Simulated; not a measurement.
## By hand: formation energy of SrLaTiAlO6 (P4mm) from the elements

Subject: the formation energy of SrLaTiAlO6 (P4mm) from the elements. Reaction: La (P6₃/mmc) + Ti (hcp) + Al (fcc) + Sr (fcc) + 3 O2 (gas) → SrLaTiAlO6 (P4mm). The sign is products less reactants. The value is per atom of the solid.

SrLaTiAlO6 (P4mm), 10 atoms in the cell; this is a structure built by hand that this text hasn't matched to a measured one; spin state with PBE: run without spin. Conventional cell: a = 3.883 Å, b = 3.883 Å, c = 7.751 Å, α = 90.00°, β = 90.00°, γ = 90.00°.

Method: PAW, neutral cells at 0 K with nuclei at rest, on structures from PBE. The program runs with its default PAW set. A dispersion term (D3(BJ), or D4 for r2SCAN) was computed beside these levels and is taken off wherever the name lacks it. The runs are scalar-relativistic, without spin-orbit coupling.

Total energies of the cells in eV, at zero smearing width. They compare only within one column; the weights balance every element.

| cell | atoms | weight | PBE |
|---|---|---|---|
| SrLaTiAlO6 (P4mm) | 10 | +4 | -16253.20620 |
| La (P6₃/mmc) | 4 | −1 | -25000.38286 |
| Ti (hcp) | 2 | −2 | -4999.33129 |
| Al (fcc) | 1 | −4 | -537.50370 |
| Sr (fcc) | 1 | −4 | -3544.22153 |
| O2 (gas) | 2 | −12 | -1129.93688 |

PBE: 4 × (-16253.20620) − (-25000.38286) − 2 × (-4999.33129) − 4 × (-537.50370) − 4 × (-3544.22153) − 12 × (-1129.93688) = -127.636 eV; dividing by 40 atoms gives -3.19 eV/atom.

What follows from the PBE value: A formula unit of SrLaTiAlO6 has 10 atoms, so it forms with -3.1909 × 10 = -31.909 eV, or -3078.7 kJ/mol at 96.485 kJ/mol per eV.
